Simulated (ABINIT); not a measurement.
```yaml
crystal:
  lattice:
    - [2.85142, 0.00000, 0.00000]
    - [0.00000, 2.85142, 0.00000]
    - [0.00000, 0.00000, 2.85142]
  atoms:
    - { symbol: Al, position: [0.50000, 0.50000, 0.51753] }
    - { symbol: Co, position: [0.00000, 0.00000, 0.00000] }
```

Method of the run: PBEsol, norm-conserving pseudopotentials (PseudoDojo nc-sr-04 PBEsol standard) (plane waves; ABINIT).

The set-up and first iterations of an ABINIT log for CoAl (P4mm, 2 atoms in the cell):

```
 Symmetries : space group P4 m m (# 99); Bravais tP (primitive tetrag.)

 -outvars: echo values of preprocessed input variables --------
            acell      1.0000000000E+00  1.0000000000E+00  1.0000000000E+00 Bohr
             ecut      4.80000000E+01 Hartree
           enunit           1
              ixc     -116133
         kptrlatt        5    0    0      0    5    0      0    0    5
          kptrlen      2.69420143E+01
            natom           2
            nband          15
            ngfft          36      36      36
             nkpt          18
            nstep          60
             nsym           8
           ntypat           2
           occopt           7
            rprim      5.3884028663E+00  0.0000000000E+00  0.0000000000E+00
                       0.0000000000E+00  5.3884028663E+00  0.0000000000E+00
                       0.0000000000E+00  0.0000000000E+00  5.3884028663E+00
          spgroup          99
           toldfe      3.70000000E-14 Hartree
           tsmear      3.67493254E-03 Hartree
            typat      1  2
             xred      5.0000000000E-01  5.0000000000E-01  5.1753500000E-01
                       0.0000000000E+00  0.0000000000E+00  0.0000000000E+00
            znucl       13.00000   27.00000

== DATASET  1 ==================================================================

 Real(R)+Recip(G) space primitive vectors, cartesian coordinates (Bohr,Bohr^-1):
 R(1)=  5.3884029  0.0000000  0.0000000  G(1)=  0.1855837  0.0000000  0.0000000
 R(2)=  0.0000000  5.3884029  0.0000000  G(2)=  0.0000000  0.1855837  0.0000000
 R(3)=  0.0000000  0.0000000  5.3884029  G(3)=  0.0000000  0.0000000  0.1855837
 Unit cell volume ucvol=  1.5645166E+02 bohr^3
 Angles (23,13,12)=  9.00000000E+01  9.00000000E+01  9.00000000E+01 degrees

 getcut: wavevector=  0.0000  0.0000  0.0000  ngfft=  36  36  36
         ecut(hartree)=     48.000   => boxcut(ratio)=   2.14218

12 -116133 2 -1 1876                          pspcod,pspxc,lmax,lloc,mmax
     nproj     2     2     2

12 -116133 2 -1 1388                          pspcod,pspxc,lmax,lloc,mmax
     nproj     2     2     2

   3.89564520E+02                                ecore*ucvol(ha*bohr**3)

_setup2: Arith. and geom. avg. npw (full set) are    2483.336    2483.318
--- !BeginCycle
solver: {iscf: 7, nstep: 60, nline: 4, wfoptalg: 0, }
tolerances: {toldfe: 3.70E-14, }
...

     iter   Etot(hartree)      deltaE(h)  residm     vres2
 ETOT  1  -154.82441476254    -1.548E+02 3.042E-01 5.796E+01
 ETOT  2  -154.48666518616     3.377E-01 2.572E-02 2.915E+03
 ETOT  3  -155.06524844662    -5.786E-01 8.766E-03 5.590E+02
 ETOT  4  -155.19209557059    -1.268E-01 2.759E-03 4.756E+00
 ETOT  5  -155.18553340303     6.562E-03 1.008E-03 3.575E+01
```

**Question.** How does the run end?

**Answer.** The run ended unconverged after 60 iterations. The threshold, 3.7e-14 Ha, lies at the rounding noise of double precision for a total energy of this size, so more iterations wouldn't reliably meet it. The energy itself has long settled, and is usable for any practical purpose. The log goes on:

```
   [... 51 lines left out ...]
 ETOT 57  -155.19361074254     2.274E-13 7.373E-07 1.413E-24
 ETOT 58  -155.19361074254    -2.842E-14 1.163E-06 8.622E-25
 ETOT 59  -155.19361074254     1.421E-13 6.884E-07 8.324E-25
 ETOT 60  -155.19361074254    -5.684E-14 1.085E-06 1.647E-24

 Cartesian components of stress tensor (hartree/bohr^3)
  sigma(1 1)=  1.91332917E-04  sigma(3 2)=  0.00000000E+00
  sigma(2 2)=  1.91332917E-04  sigma(3 1)=  0.00000000E+00
  sigma(3 3)=  1.95107962E-04  sigma(2 1)=  0.00000000E+00
 scprqt:  WARNING -
  nstep=   60 was not enough SCF cycles to converge;
  maximum energy difference=  5.684E-14 exceeds toldfe=  3.700E-14

 ----iterations are completed or convergence reached----

 reduced coordinates (array xred) for    2 atoms
       0.500000000000      0.500000000000      0.517535000000
       0.000000000000      0.000000000000      0.000000000000
 cartesian forces (eV/Angstrom) at end:
    1     -0.00000000000000    -0.00000000000000    -0.35151795762776
    2     -0.00000000000000    -0.00000000000000     0.35151795762776
 frms,max,avg= 2.0294899E-01 3.5151796E-01   0.000E+00  0.000E+00  2.946E-08 e/A
 length scales=  1.000000000000  1.000000000000  1.000000000000 bohr
              =  0.529177208590  0.529177208590  0.529177208590 angstroms
 Fermi (or HOMO) energy (eV) =  11.11779   Average Vxc (eV)= -12.51462
 Eigenvalues (   eV  ) for nkpt=  18  k points:
 prteigrs : prtvol=0 or 1, do not print more k-points.

--- !EnergyTerms
   [... lines left out ...]
internal            : -1.55193404075874E+02
'-kT*entropy'       : -2.06666661863529E-04
total_energy        : -1.55193610742535E+02
total_energy_eV     : -4.22303291453455E+03
band_energy         : -1.28464877004446E+01
...

-Cartesian components of stress tensor (GPa)         [Pressure= -5.6662E+00 GPa]
- sigma(1 1)=  5.62920781E+00  sigma(3 2)=  0.00000000E+00
- sigma(2 2)=  5.62920781E+00  sigma(3 1)=  0.00000000E+00
- sigma(3 3)=  5.74027347E+00  sigma(2 1)=  0.00000000E+00

 Calculation completed.
```

The starting cell has typed, rounded lattice constants, without a prior relaxation at this level. Its lattice was rescaled by up to half a per cent. One atom was moved a little off its site on purpose.

The run was DFT, PBEsol, plane waves, norm-conserving pseudopotentials (PseudoDojo nc-sr-04 PBEsol standard). Main settings of its input:

```
key                                       value
----------  -----------------------------------
pseudos                        [Al.upf, Co.upf]
ecut                                      96 Ry
occopt                                        7
tsmear                                   0.1 eV
ngkpt                                     5 5 5
nshiftk                                       1
shiftk                                    0 0 0
potentials  PseudoDojo nc-sr-04 PBEsol standard
nband                                        15
kptopt                                        1
nstep                                        60
toldfe                               3.7e-14 Ha
```
